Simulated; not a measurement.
# wurtzite AlN (0 0 1) on 3C silicon carbide (1 1 1) (film strained to the substrate, started from cuts of the bulks and a machine-learned relaxation; metallic at this level, with no gap by band count; slabs C6Si6 and Al6N6)

A periodic stack without vacuum, wurtzite AlN (0 0 1) on 3C silicon carbide (1 1 1) (film strained to the substrate, started from cuts of the bulks and a machine-learned relaxation; metallic at this level, with no gap by band count; slabs C6Si6 and Al6N6): substrate slab C6Si6, film Al6N6, surface cells [[0, -1], [1, -1]] and [[0, 1], [-1, 0]], film strained by -1.1 and -1.1 %, outermost planes Si/C and N/Al as cut, which need not be the usual terminations.

The start was prepared with a machine-learned potential, and the result is one local minimum, with the in-plane cell held and forces under 0.04 eV/Å; the film can end far from its bulk form.

Values marked by level come from PBE (plane waves to 420 eV, PAW); HSE06 (plane waves to 420 eV, PAW). Geometries and values that name no level are of the first. Scalar-relativistic, without spin–orbit coupling; PBE gaps are too small against experiment. Its k-point mesh 9×9×1, Fermi–Dirac width 0.05 eV. HSE06 ran on meshes of its own (7×7×7, 6×6×3); its edges and gaps are taken over the mesh and over extra points off it, mostly where PBE has its edges.

```
Quantity                                                                                                                                                                                  Value
-----------------------------------------------------------------------------------------------------------------------------  ----------------------------------------------------------------
interface area                                                                                                                                                                           8.3 Å²
period                                                                                                                                                                                  30.86 Å
heights between the nearest atoms of the two slabs at the two interfaces                                                                                                        1.59 and 2.53 Å
C–N contacts across the interfaces within 1.22 times the sum of covalent radii                                                                                                   1, mean 1.59 Å
Al–Si contacts across the interfaces within 1.22 times the sum of covalent radii                                                                                                 1, mean 2.53 Å
PBE gap of the stack on the mesh, by band count                                                                                none or nearly none, so that the stack is metallic at this level
two interfaces                                                                                                                                           unlike, so that offsets are their mean
Fermi level over the substrate's valence edge (PBE)                                                                                                                                    +1.16 eV
valence offset, film less substrate (PBE, at the middle of a substrate layer that carries a field)                                                                                     -1.55 eV
conduction offset (PBE, at the middle of a substrate layer that carries a field)                                                                                                       +1.33 eV
valence offset, film less substrate (HSE06 edges on the PBE line-up, at the middle of a substrate layer that carries a field)                                                          -1.86 eV
conduction offset (HSE06 edges on the PBE line-up, at the middle of a substrate layer that carries a field)                                                                            +1.51 eV
spin-polarised check at this geometry                                                                                                                                   falls back to no moment
slope of the mean potential energy in the substrate                                                                                                                             -21.4 MV/cm × e
levels of the stack inside the substrate's PBE gap at the listed points (of the interfaces, or of bands tilted by the field, the substrate's own among them)                                                                           11
```

```xyz
24
Lattice="3.0972 0.0000 -0.0332 1.5483 2.6821 -0.0455 0.3270 0.3417 30.8523" Properties=species:S:1:pos:R:3 pbc="T T T"
C      2.8713    -0.3538     1.9533
C      1.3492     0.5729     4.4858
C      2.9239     1.4952     6.9876
C      4.5007     2.4171     9.4898
C      1.4296     0.6564    12.0652
C      3.0076     1.5779    14.6027
Si     2.8640     1.4266     1.2589
Si     2.8909    -0.3287     3.8201
Si     1.3682     0.5940     6.3540
Si     2.9451     1.5157     8.8550
Si     4.5195     2.4372    11.3537
Si     1.4511     0.6767    13.9232
Al     1.4811     0.6971    16.8746
Al     3.0589     1.6138    19.3939
N      1.5032     0.7130    18.7493
N      3.0225     1.5851    16.1939
Al     1.5384     0.7447    21.9611
Al     3.1140     1.6667    24.4764
N      1.5584     0.7653    23.8329
N      3.0796     1.6316    21.2655
Al     1.5919     0.8041    27.0442
Al     3.1666     1.7315    29.5795
N      1.6109     0.8295    28.9187
N      3.1333     1.6904    26.3488
```
